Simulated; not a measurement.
# WSi2 under a change: W → Bi

Consider WSi₂ (space group I4/mmm, No. 139; a = 3.203 Å, c = 7.816 Å).

Modification: every W is replaced by Bi; the structure is relaxed again.

Level of theory: PBEsol, without spin-orbit coupling, earlier PAW set. Γ-centred 19×19×19 mesh, Fermi–Dirac width 0.05 eV, for the changed cell.

```csv
quantity,base,changed,shift
volume per atom,13.36 Å³,20.69 Å³,+7.321 Å³
density,9.94 g/cm³,7.10 g/cm³,-2.845 g/cm³
lattice parameter a,3.203 Å,3.396 Å,+0.193 Å
c/a ratio,2.440,3.168,+0.728
space group,I4/mmm (No. 139),I4/mmm (No. 139),–
shortest interatomic distance,2.587 Å,2.474 Å,-0.113 Å
band gap,zero,zero,–
```

Cost of the whole job for the changed cell (relaxation, final SCF and bands): about 8 core-minutes (a rough figure).

Stability against distortions was not tested. As relaxed here, BiSi2 is a hypothetical phase, not in the database extracts checked. All final runs are without spin polarisation. An odd electron count without spin: BiSi2. BiSi2 changed shape or symmetry markedly on relaxing and may have left the parent's structure type.
